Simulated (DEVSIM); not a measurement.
System: TiN/AlN/n-Si capacitor, at 300 K.

```
layer (left to right)  material  thickness (nm)  Nd (cm⁻³)
---------------------  --------  --------------  ---------
1                           AlN            3.00          -
2                            Si           10000     3.3e15
```

Metal gate on the left, work function 4.7 eV. Fixed charge at the semiconductor interface 1.1e12 cm⁻² (in units of +e); no interface traps.

This is a model device: material constants are rounded textbook-type values typed into the input, and sizes, dopings and lifetimes were drawn at random. Values at 300 K.

| parameter | AlN | Si |
|---|---|---|
| gap (eV) | 6.1 | 1.124 |
| affinity (eV) | 1.9 | 4.05 |
| permittivity | 8.5 | 11.7 |
| Nc (cm⁻³) | - | 2.86e19 |
| Nv (cm⁻³) | - | 3.1e19 |

Model (solved in DEVSIM): 1D Poisson equation in equilibrium, Boltzmann statistics, complete ionisation; no quantum confinement or tunnelling. Metal contacts follow the ideal Schottky-Mott rule: no Fermi-level pinning, no interface dipoles.

Question: Tabulate band edges, carrier densities and field at -0.1 V on the gate.

Answer: Energies count from the Fermi level of the right contact; mesh points crowd at the junctions.

```csv
x (μm),Ec (eV),Ev (eV),n (cm⁻³),p (cm⁻³),field (V/cm)
0.000,2.900,-3.200,< 1e2,< 1e2,-260000
0.001040,2.873,-3.227,< 1e2,< 1e2,-260000
0.002215,2.842,-3.258,< 1e2,< 1e2,-260000
0.003214,0.671,-0.453,1.5e8,7.6e11,-20000
0.006046,0.665,-0.459,1.9e8,6.1e11,-20000
0.01133,0.654,-0.470,2.9e8,4.0e11,-20000
0.02398,0.629,-0.494,7.6e8,1.5e11,-19000
0.06734,0.550,-0.574,1.6e10,7.1e9,-17000
0.1547,0.419,-0.705,2.6e12,4.5e7,-13000
0.3466,0.266,-0.858,9.8e14,120000,-3700
0.8063,0.234,-0.890,3.3e15,35000,≈ 0
2.381,0.234,-0.890,3.3e15,35000,≈ 0
5.487,0.234,-0.890,3.3e15,35000,≈ 0
8.001,0.234,-0.890,3.3e15,35000,≈ 0
9.350,0.234,-0.890,3.3e15,35000,≈ 0
9.714,0.234,-0.890,3.3e15,35000,≈ 0
9.880,0.234,-0.890,3.3e15,35000,≈ 0
9.949,0.234,-0.890,3.3e15,35000,≈ 0
9.986,0.234,-0.890,3.3e15,35000,≈ 0
9.996,0.234,-0.890,3.3e15,35000,≈ 0
10.00,0.234,-0.890,3.3e15,35000,≈ 0
10.00,0.234,-0.890,3.3e15,35000,≈ 0
```
